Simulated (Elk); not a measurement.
Converging the basis cutoff: Sc (P-3m1, 2 atoms in the cell)

```xyz
2
Lattice="1.6600 -2.8751 0.0000 1.6600 2.8751 0.0000 0.0000 0.0000 5.2858" Properties=species:S:1:pos:R:3 pbc="T T T"
Sc     1.6600     0.9584     1.3715
Sc     1.6600    -0.9584     3.9644
```

Method of the run: Elk 10.2.4 with PBE, all-electron FP-LAPW, Elk's shipped species files, APW+lo basis with extra local orbitals.

Base settings: xctype = 20; rgkmax = 7.5; swidth = 0.00367493 Ha; ngridk = 4 4 2; gmaxvr = 16 1/bohr; nxlo = 2; lorbcnd = true; lmaxi = 3; maxscl = 100.

The second cell is the first with its lattice scaled by 0.98.

The mesh stays at the base's, so the ladder's end is converged at best in this setting alone.

Only quantities that move along the ladder and can be compared are tabulated.

The starting cell has typed, rounded lattice constants, without a prior relaxation at this level. Its lattice was rescaled by up to half a per cent. One atom was moved a little off its site on purpose. Values depend on the basis (sphere radii, cutoffs, local orbitals), which need not be converged. Without a gap this mesh is coarse (it stands for a supercell whose shortest vector is 11 Å).

```csv
rgkmax,free energy less the last step's (meV/atom),energy of the compressed cell less the first (meV/atom)
4.44,2729.29,-70.77
4.74,1954.72,-58.69
5.03,1367.65,-87.78
5.3,949.41,15.83
5.56,655.49,63.82
5.81,465.09,44.84
6.27,239.15,25.38
6.71,130.34,9.90
7.12,71.86,13.51
7.5,40.13,10.57
7.87,21.01,12.86
8.22,11.18,13.21
8.71,4.74,13.58
9.19,1.76,13.50
9.92,0.00,13.55
```

Coarsest rgkmax that holds the energy of the compressed cell less the first within 0.5 meV/atom of the last step, with all finer ones: 8.22; the step before is off by 0.69 meV/atom.

Coarsest rgkmax that holds the free energy within 2 meV/atom: not settled: the last two steps still differ by 1.8 meV/atom, over half the tolerance, so the ladder does not show it.
